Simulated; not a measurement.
A bare Pt wire along [100], 25 atoms a period, off equilibrium:

```yaml
crystal:
  lattice:
    - [19.00000, 0.00000, 0.00000]
    - [0.00000, 19.00000, 0.00000]
    - [0.00000, 0.00000, 3.97000]
  atoms:
    - { symbol: Pt, position: [0.29105, 0.29105, 0.00000] }
    - { symbol: Pt, position: [0.29105, 0.39553, 0.50000] }
    - { symbol: Pt, position: [0.29105, 0.50000, 0.00000] }
    - { symbol: Pt, position: [0.29105, 0.60447, 0.50000] }
    - { symbol: Pt, position: [0.29105, 0.70895, 0.00000] }
    - { symbol: Pt, position: [0.39553, 0.29105, 0.50000] }
    - { symbol: Pt, position: [0.39553, 0.39553, 0.00000] }
    - { symbol: Pt, position: [0.39553, 0.50000, 0.50000] }
    - { symbol: Pt, position: [0.39553, 0.60447, 0.00000] }
    - { symbol: Pt, position: [0.39553, 0.70895, 0.50000] }
    - { symbol: Pt, position: [0.50000, 0.29105, 0.00000] }
    - { symbol: Pt, position: [0.50000, 0.39553, 0.50000] }
    - { symbol: Pt, position: [0.50000, 0.50000, 0.00000] }
    - { symbol: Pt, position: [0.50000, 0.60447, 0.50000] }
    - { symbol: Pt, position: [0.50000, 0.70895, 0.00000] }
    - { symbol: Pt, position: [0.60447, 0.29105, 0.50000] }
    - { symbol: Pt, position: [0.60447, 0.39553, 0.00000] }
    - { symbol: Pt, position: [0.60447, 0.50000, 0.50000] }
    - { symbol: Pt, position: [0.60447, 0.60447, 0.00000] }
    - { symbol: Pt, position: [0.60447, 0.70895, 0.50000] }
    - { symbol: Pt, position: [0.70895, 0.29105, 0.00000] }
    - { symbol: Pt, position: [0.70895, 0.39553, 0.50000] }
    - { symbol: Pt, position: [0.70895, 0.50000, 0.00000] }
    - { symbol: Pt, position: [0.70895, 0.60447, 0.50000] }
    - { symbol: Pt, position: [0.70895, 0.70895, 0.00000] }
```

Level of theory: PBE (plane waves to 420 eV, PAW). Mesh 1×1×16. No spin polarisation, so a magnetic state wasn't tested. Isolated but for its images some 11 Å away. An idealised model, cut from the bulk lattice. Values not marked SOC lack spin–orbit coupling. Fermi–Dirac width 0.05 eV.

Problem. What forces act on the atoms (eV/Å, in the order given)?

Solution. 
```
atom      Fx      Fy     Fz
----  ------  ------  -----
Pt1    1.098   1.098  0.000
Pt2    0.308  -0.031  0.000
Pt3    0.471   0.000  0.000
Pt4    0.308   0.031  0.000
Pt5    1.098  -1.098  0.000
Pt6   -0.031   0.308  0.000
Pt7   -0.223  -0.223  0.000
Pt8   -0.287   0.000  0.000
Pt9   -0.223   0.223  0.000
Pt10  -0.031  -0.308  0.000
Pt11   0.000   0.471  0.000
Pt12   0.000  -0.287  0.000
Pt13   0.000   0.000  0.000
Pt14   0.000   0.287  0.000
Pt15   0.000  -0.471  0.000
Pt16   0.031   0.308  0.000
Pt17   0.223  -0.223  0.000
Pt18   0.287   0.000  0.000
Pt19   0.223   0.223  0.000
Pt20   0.031  -0.308  0.000
Pt21  -1.098   1.098  0.000
Pt22  -0.308  -0.031  0.000
Pt23  -0.471   0.000  0.000
Pt24  -0.308   0.031  0.000
Pt25  -1.098  -1.098  0.000
```
